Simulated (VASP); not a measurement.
## W: shear stress against shear

W (bcc, Im-3m, 15.735 Å³/atom and stress up to 0.27 GPa in the relaxed cell, cube axes along x, y and z) under an engineering shear γ in the xy plane. PBEsol in VASP (plane waves, PAW), 480 eV, 20×20×20 Γ-centred mesh, Methfessel-Paxton smearing 0.10 eV. Stress is positive for a compressed cell.

Here s stands for strain and y for shear stress.

| strain (%) | shear stress (GPa) |
|---|---|
| 0.00 | 0.00 |
| 0.50 | -0.82 |
| 1.00 | -1.66 |
| 1.50 | -2.49 |
| 3.00 | ? |

The 4 complete rows are fitted with a straight line, y against s. Means: s 0.75000, y -1.243. About the means, the sum of products is -2.0775 and the sum of squares of s is 1.2500; the slope is their ratio. Least squares gives y = 0.004 - 1.6620·s. Residuals (row less fit): -0.004, 0.007, -0.002, -0.001; standard error 0.006 (degrees of freedom: 2). The slope gives the elastic constant C44 = about 170 GPa.

Q: What does the fit predict for y at s = 3.00, and how far is the calculated value from it?

A: y = 0.004 - 1.6620 × 3.0 = -4.982 GPa. The calculation gives -4.84 GPa, 0.142 GPa above the prediction (2.9 % of the range of y in the table). The row lies outside the fitted rows, so this is an extrapolation. The scatter of the fitted rows lies at the last printed digit.

A polynomial of degree 3 through the 6 other runs of the series gives -4.81 there, so most of the miss is curvature that the fit leaves out. In a metal these values are sensitive to mesh and smearing; energies are taken to zero smearing, stresses follow the free energy. Spin-orbit coupling is left out, which can shift these values for the heavy elements here. Rows are the converged runs of the series near zero and its far end; series whose fitted rows scatter by over a few per cent of the range, as at a crossing or softening among them, aren't shown in this form, nor equations of state whose B0' disagrees with the runs' pressures. Most that stay on the fit to the last digits aren't either.
